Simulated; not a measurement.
Band offset of PbTiO3/SrSnO3 (001) on SrTiO3 by the potential line-up, from a (001) superlattice of 4 unit cells of PbTiO3 and 4 of SrSnO3 (both in the cubic perovskite type), in-plane lattice that of SrTiO3; the last plane of SrSnO3 is replaced by that of PbTiO3, so both interfaces are alike; the cell holds Pb4O24Ti5Sr4Sn3 (PbTiO3 and SrSnO3 held in this type, which need not be the stable form; untilted and non-polar, as the cell's symmetry holds it, where a distortion can lie lower). Offsets are the edge of SrSnO3 less that of PbTiO3.

Values marked by level come from PBE (plane waves to 420 eV, PAW); HSE06 (plane waves to 420 eV, PAW); HSE06 with spin-orbit coupling (plane waves to 420 eV, PAW). Geometries and values that name no level are of the first. Values not marked SOC have no spin–orbit coupling; the runs are not spin-polarised. Its k-point mesh 6×6×1, Fermi–Dirac width 0.01 eV. HSE06 ran on meshes of its own (4×4×1, 5×5×5); its edges and gaps are taken over the mesh and over extra points off it, mostly where PBE has its edges.

```json
[
 {"quantity (eV)": "valence edge over the bulk's mean potential (HSE06)", "PbTiO3": "4.478", "SrSnO3": "3.415"},
 {"quantity (eV)": "conduction edge over the same (HSE06)", "PbTiO3": "7.194", "SrSnO3": "6.918"}
]
```

In the superlattice the mean electrostatic potential energy in SrSnO3 lies +0.125 eV against that in PbTiO3 (PBE).

Q: Work out the offsets.

A: Valence: 3.415 − (4.478) + (+0.125) = -0.94 eV. Conduction: 6.918 − (7.194) + (+0.125) = -0.15 eV.
